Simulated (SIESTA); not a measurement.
## How a calculation on MnCoSn (P6_3/mmc, 6 atoms in the cell) responds to its settings

```
CELL_PARAMETERS angstrom
      4.36137     0.00000     0.00000
     -2.18068     3.77706     0.00000
      0.00000     0.00000     5.15732
ATOMIC_POSITIONS crystal
  Mn 0.66667 0.33333 0.25000
  Mn 0.33333 0.66667 0.75000
  Co 0.00000 0.00000 0.50000
  Co 0.00000 0.00000 0.00000
  Sn 0.66667 0.33333 0.75000
  Sn 0.33333 0.66667 0.25000
```
Moments meant for the start (each program seeds them in its own way; μB, in the order of the atoms Mn Mn Co Co Sn Sn): 4.0 4.0 3.0 3.0 0.0 0.0.

Base run A: GGA PBEsol, numerical atomic orbitals DZP, PseudoDojo PBEsol standard norm-conserving potentials (rewritten from UPF to PSML) run with SIESTA, self-consistent single point.

Its settings: XC.functional = GGA; XC.authors = PBEsol; potentials = PseudoDojo PBEsol standard; PAO.BasisSize = DZP; PAO.EnergyShift = 0.01 Ry; MeshCutoff = 300 Ry; kgrid.MonkhorstPack = 6 6 5 shifted by 0.5 0.5 0.5; OccupationFunction = FD; ElectronicTemperature = 50 meV; Spin = polarized; DM.InitSpin = [1 +4.00, 2 +4.00, 3 +3.00, 4 +3.00, 5 +0.00, 6 +0.00]; MaxSCFIterations = 150; SCF.Mixer.Method = Pulay; SCF.Mixer.Weight = 0.1; SCF.Mixer.History = 6; SCF.DM.Tolerance = 1.0E-04.

The starting cell comes from a database of computed structures (which also holds hypothetical and non-ambient phases and stackings), without a prior relaxation at this level. The magnetic order is the one reached from the typed start; others were not searched systematically. Values carry the incompleteness of an atom-centred basis. In the base run, with a pressure of about 6 GPa the cell is away from its equilibrium volume at this level.

ΔF is the free energy per atom less that of run A. 

```
run  MaxSCFIterations, SCF.Mixer.Weight  ΔF (meV/atom)  pressure (GPa)  largest force (eV/Å)  size of the net moment (μB/atom)  iterations
---  ----------------------------------  -------------  --------------  --------------------  --------------------------------  ----------
A                              150, 0.1           0.00            5.85                 0.005                              1.48          26
B                             300, 0.01           0.00            5.85                 0.005                              1.48          74
C                             300, 0.02           0.00            5.85                 0.005                              1.48          47
D                             300, 0.05           0.00            5.85                 0.005                              1.48          29
E                              300, 0.1           0.00            5.85                 0.005                              1.48          26
```

Runs B, C, D, E gave the same state as A (within 1 meV/atom and 0.1 μB a site). The fewest iterations to that state were 26 (A, E); the most were 74. A and E went through the same iterations: they differ only in MaxSCFIterations, a limit that neither reached.
